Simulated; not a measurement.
Step 2 of the relaxation of Au on the Cu site in fcc Cu, charge 0: positions (Å) and forces (eV/Å). The numbers are results of PBE, PAW (plane waves to 420 eV), not measurements. 6×6×6 shifted k-points, no spin polarisation. The relaxation began from host sites. No random moves were made, so the site's symmetry is held.

```
32
Lattice="7.2600 0.0000 0.0000 0.0000 7.2600 0.0000 0.0000 0.0000 7.2600" Properties=species:S:1:pos:R:3:forces:R:3 pbc="T T T"
Au     0.0000     0.0000     0.0000    0.0000    0.0000    0.0000
Cu     0.0000     1.8345     1.8345    0.0000    0.2265    0.2265
Cu     1.8345     0.0000     1.8345    0.2265    0.0000    0.2265
Cu     1.8345     1.8345     0.0000    0.2265    0.2265    0.0000
Cu     0.0000     0.0000     3.6300    0.0000    0.0000    0.0000
Cu     0.0000     1.8345     5.4255    0.0000    0.2265   -0.2265
Cu     1.8345     0.0000     5.4255    0.2265    0.0000   -0.2265
Cu     1.8191     1.8191     3.6300   -0.0018   -0.0018    0.0000
Cu     0.0000     3.6300     0.0000    0.0000    0.0000    0.0000
Cu     0.0000     5.4255     1.8345    0.0000   -0.2265    0.2265
Cu     1.8191     3.6300     1.8191   -0.0018    0.0000   -0.0018
Cu     1.8345     5.4255     0.0000    0.2265   -0.2265    0.0000
Cu     0.0000     3.6300     3.6300    0.0000    0.0000    0.0000
Cu     0.0000     5.4255     5.4255    0.0000   -0.2265   -0.2265
Cu     1.8191     3.6300     5.4409   -0.0018    0.0000    0.0018
Cu     1.8191     5.4409     3.6300   -0.0018    0.0018    0.0000
Cu     3.6300     0.0000     0.0000    0.0000    0.0000    0.0000
Cu     3.6300     1.8191     1.8191    0.0000   -0.0018   -0.0018
Cu     5.4255     0.0000     1.8345   -0.2265    0.0000    0.2265
Cu     5.4255     1.8345     0.0000   -0.2265    0.2265    0.0000
Cu     3.6300     0.0000     3.6300    0.0000    0.0000    0.0000
Cu     3.6300     1.8191     5.4409    0.0000   -0.0018    0.0018
Cu     5.4255     0.0000     5.4255   -0.2265    0.0000   -0.2265
Cu     5.4409     1.8191     3.6300    0.0018   -0.0018    0.0000
Cu     3.6300     3.6300     0.0000    0.0000    0.0000    0.0000
Cu     3.6300     5.4409     1.8191    0.0000    0.0018   -0.0018
Cu     5.4409     3.6300     1.8191    0.0018    0.0000   -0.0018
Cu     5.4255     5.4255     0.0000   -0.2265   -0.2265    0.0000
Cu     3.6300     3.6300     3.6300    0.0000    0.0000    0.0000
Cu     3.6300     5.4409     5.4409    0.0000    0.0018    0.0018
Cu     5.4409     3.6300     5.4409    0.0018    0.0000    0.0018
Cu     5.4409     5.4409     3.6300    0.0018    0.0018    0.0000
```

The cell's energy here lies 0.058 eV above the relaxed end, reached after 4 steps.
